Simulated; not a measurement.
**SnO2 (Pbcn, No. 60, 36 atoms in the cell; start mp-555487; a measured phase of this formula has another space group): smallest direct gap on the k points sampled by level of theory**

No measured value is used here.

| level (code) | value (eV) |
|---|---|
| LDA | 1.40 |
| PBEsol | 1.15 |
| r²SCAN+rVV10 | ? |

**Question.** What belongs in the gaps?

**Answer.** 
- r²SCAN+rVV10, value (eV): 2.02

Computed values are for a static lattice. Levels without +SOC have no spin–orbit coupling; where heavier elements are present it shifts gaps, mostly down, and can invert bands.  Each level is taken at its own relaxed cell. Cutoffs differ between the levels. The program's density-functional and Hartree–Fock values are scalar-relativistic unless marked +SOC, with PAW data made under PBE.

A start named mp-… is a Materials Project structure, which need not be a measured phase.
